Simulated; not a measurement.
Given:

End structure of the (113) surface of silicon, 1 pair of surface atoms bonded, H on a paired Si at depth 0.0 Å, Cl on the other 3 dangling bonds (bottom of the slab: built like the top, H on every dangling bond, free):

```
CELL_PARAMETERS angstrom
      7.73575     0.00000     0.00000
      1.93394     6.41414     0.00000
      0.00000     0.00000    33.00000
ATOMIC_POSITIONS crystal
  Si 0.08935 0.00987 0.28914
  Si 0.40356 0.00488 0.28859
  Si 0.40137 0.35608 0.29781
  Si 0.91906 0.36278 0.29823
  Si 0.13517 0.46746 0.33648
  Si 0.63754 0.44362 0.33291
  Si 0.53925 0.81015 0.34621
  Si 0.05043 0.82718 0.34830
  Si 0.27632 0.90700 0.38726
  Si 0.76885 0.91097 0.38249
  Si 0.68048 0.27255 0.39639
  Si 0.18300 0.27363 0.39780
  Si 0.41069 0.36406 0.43485
  Si 0.90754 0.36300 0.43441
  Si 0.81722 0.72884 0.44590
  Si 0.31912 0.72514 0.44865
  Si 0.54545 0.81818 0.48466
  Si 0.04545 0.81818 0.48466
  Si 0.95455 0.18182 0.49715
  Si 0.45455 0.18182 0.49715
  Si 0.68294 0.27112 0.53592
  Si 0.18078 0.27421 0.53340
  Si 0.08967 0.63553 0.54688
  Si 0.59298 0.63712 0.54724
  Si 0.81988 0.72784 0.58514
  Si 0.31731 0.72760 0.58370
  Si 0.22317 0.09305 0.59508
  Si 0.73204 0.08871 0.59931
  Si 0.95925 0.19059 0.63630
  Si 0.45110 0.17199 0.63339
  Si 0.36868 0.53067 0.64460
  Si 0.86199 0.55707 0.64866
  Si 0.10137 0.64339 0.68243
  Si 0.57962 0.64373 0.68323
  Si 0.41191 0.99500 0.69301
  Si 0.09924 0.99219 0.69347
  H  0.04233 0.91571 0.25086
  H  0.49119 0.91410 0.24946
  H  0.37139 0.46877 0.25779
  H  0.89233 0.47634 0.25832
  Cl 0.13632 0.50171 0.73926
  Cl 0.61389 0.50357 0.74020
  H  0.46451 0.07891 0.73158
  Cl 0.98243 0.06608 0.75019
```

Model: 44-atom slab, 16.9 Å thick at the start with caps and adatoms, 4x5x1 mesh, Fermi-Dirac 0.025 eV, dipole correction, 4 atoms held, the rest relaxed; no symmetry held; no spin, no spin-orbit, no U. In PBE it is, or lies within 0.01 eV a 1x1 cell of, the lowest of the 2 structures of its composition computed so far; subsurface sites and larger cells were not tried.

Q: Estimate the gap of the slab on its k-mesh that PBE returns for this input.

A: 1.00 eV

Q: Give the highest filled level below the top vacuum level at the level PBE.

A: 5.75 eV
